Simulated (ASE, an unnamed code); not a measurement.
One thermal frame of Li3OCl (antiperovskite; a metastable compound), cell Li24Cl8O8, with the crystal as the starting point [in the CHGNet run: it stayed crystalline; mean temperature 492 K (target 500 K); density 1.89 g/cm³, volume +6 % from the start crystal's], 500 K, computed in the unnamed code (plane waves, PAW) at several levels on the same positions and k-sampling (Γ only); no spin polarisation or spin-orbit coupling.

Warnings of the HSE06 run: stress exchange threshold loose, stress scf threshold loose. Warnings of the PBE0 run: stress exchange threshold loose, stress scf threshold loose. 

The frame comes from MD with CHGNet (ASE). The base level is PBE (cutoff 420 eV), whose static pressure on this k-sampling is -0.8 GPa. On the run's last frame a denser k-mesh moved the forces by 0.027 eV/Å rms, the static pressure by -0.60 GPa and the free energy by -21 meV/atom, which is about how far such values are converged. CHGNet's forces on these frames are only 0.84 times the DFT ones, so the atoms are displaced more than DFT's own dynamics would at this temperature. That check is the base level's; hybrids converge more slowly with the size of the cell. Differences between levels on one k-sampling err less than the absolute values. Cutoffs of the other levels: 500 eV for r2SCAN, the files' default (420 eV for most) otherwise. Volume per atom 12.70 Å³.

```
level   static pressure less the base's (GPa)  rms force change from the base (eV/Å)  gap at the supercell's Γ (eV)                                   cost
------  -------------------------------------  -------------------------------------  -----------------------------  -------------------------------------
PBE                                         0                                      0                    (not given)                                 (base)
r2SCAN                                    ___                                   0.02                           4.59                roughly 27 core-seconds
HSE06                                     ___                                   0.03                            ___                roughly 40 core-seconds
PBEsol                                    ___                                   0.02                    (not given)          around 4 core-seconds (rough)
LDA                                       ___                                    ___                    (not given)  about 4 core-seconds (a rough figure)
PBE0                                      ___                                    ___                            ___                roughly 50 core-seconds
```

Question: Fill in the missing entries.

Answer: 
- r2SCAN, static pressure less the base's (GPa): -1.3
- HSE06, static pressure less the base's (GPa): -1.5
- HSE06, gap at the supercell's Γ (eV): 5.41
- PBEsol, static pressure less the base's (GPa): -1.6
- LDA, static pressure less the base's (GPa): -4.1
- LDA, rms force change from the base (eV/Å): 0.05
- PBE0, static pressure less the base's (GPa): -1.5
- PBE0, rms force change from the base (eV/Å): 0.03
- PBE0, gap at the supercell's Γ (eV): 6.15

The unnamed code is a first-principles code.
